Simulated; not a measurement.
The parent structure is SnS2 in the CdI2 type structure (space group P-3m1, No. 164; a = 3.669 Å, c = 5.806 Å; layered, stacked along the Cartesian z axis). Axes: x lies along a and z along c of the hexagonal cell.

(Cell as relaxed with PBE-D3(BJ).)

Levels (PAW): PBE-D3(BJ) (420 eV, no spin-orbit coupling); r2SCAN+rVV10 (500 eV, spin-orbit coupling left out).

Each level relaxes its own structure.

| base | PBE-D3(BJ) | r2SCAN+rVV10 |
|---|---|---|
| volume per atom | 22.57 Å³ | 23.07 Å³ |
| lattice parameter a | 366.9 pm | 366.1 pm |
| band gap | 1.27 eV | 1.76 eV |

Modification: biaxial strain −4.10 %, plane normal [001], relaxed out of plane (Cartesian); in-plane vectors clamped, the third vector and the atoms free.

```json
[
 {"quantity": "band gap", "PBE-D3(BJ)": "1.29 eV", "r2SCAN+rVV10": "[?]"},
 {"quantity": "shift of the gap caused by the change", "PBE-D3(BJ)": "+0.02 eV", "r2SCAN+rVV10": "[?]"},
 {"quantity": "ratio −ε⊥/ε∥", "PBE-D3(BJ)": "0.79", "r2SCAN+rVV10": "[?]"}
]
```

Task: What does r2SCAN+rVV10 give?

Result: 
- band gap, r2SCAN+rVV10: 1.68 eV
- shift of the gap caused by the change, r2SCAN+rVV10: -0.08 eV
- ratio −ε⊥/ε∥, r2SCAN+rVV10: 0.72

PBE-D3(BJ)'s band gap lies 0.39 eV below r2SCAN+rVV10's; PBE-D3(BJ)'s shift of the gap caused by the change lies 0.10 eV above r2SCAN+rVV10's; PBE-D3(BJ)'s ratio −ε⊥/ε∥ lies 0.063 above r2SCAN+rVV10's. Neither level is exact; r2SCAN+rVV10 is the comparison here, not a measurement.

Stability against distortions was not tested.
